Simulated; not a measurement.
Gap of an H-capped InSb nanowire along [111], 14 atoms a period besides the caps at several levels, all on one geometry.

Levels: PBE (plane waves to 420 eV, PAW); PBE with spin-orbit coupling; r2SCAN (plane waves to 500 eV, PAW). Unmarked values and the geometry are of the first. Mesh 1×1×4. No spin polarisation. Periodic along z alone, with about 11 Å of vacuum beside it. An idealised model, cut from the bulk lattice. Only distortions within the start's symmetry and period were free. Values not marked SOC lack spin–orbit coupling.

```
level    gap (eV)
-------  --------
PBE          2.44
PBE+SOC       ___
r2SCAN       2.75
```

### Question
Some entries are withheld; supply them.

### Answer

- PBE+SOC, gap (eV): 2.38
